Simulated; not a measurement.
Consider the following.

```xyz
8
Lattice="-3.4230 3.4230 4.1087 3.4230 -3.4230 4.1087 3.4230 3.4230 -4.1087" Properties=species:S:1:pos:R:3 pbc="T T T"
Ge     0.0000     0.0000     4.1087
Ag     0.0000     3.4230     2.0543
Ag     3.4230     0.0000     2.0543
S      1.2994     1.2994     2.8222
S      1.2994    -1.2994     5.3952
S      2.1236     2.1236    -1.2865
S     -1.2994     1.2994     5.3952
Ba     0.0000     0.0000     0.0000
```

No spin polarisation.

Computed with Kohn–Sham DFT with the PBE functional, run with PAW and 420 eV plane waves, no spin-orbit coupling. k-mesh 7×7×7 (Γ-centred); smearing 0.05 eV (Fermi–Dirac).

**Question.** Predict the electron mass and band gap.

**Answer.** 
```json
{
  "electron_mass": "0.27 mₑ along z, 0.18 mₑ across (at Γ)",
  "band_gap": "0.53 eV"
}
```

The cells carry an imposed strain or load. Masses are band curvatures over ±0.01 Å⁻¹ around the edge. No phonon test of stability was made. The cell was made from BaAg2GeS4 (space group I-42m, No. 121) by this change: uniaxial strain ε_zz = −0.75 %.
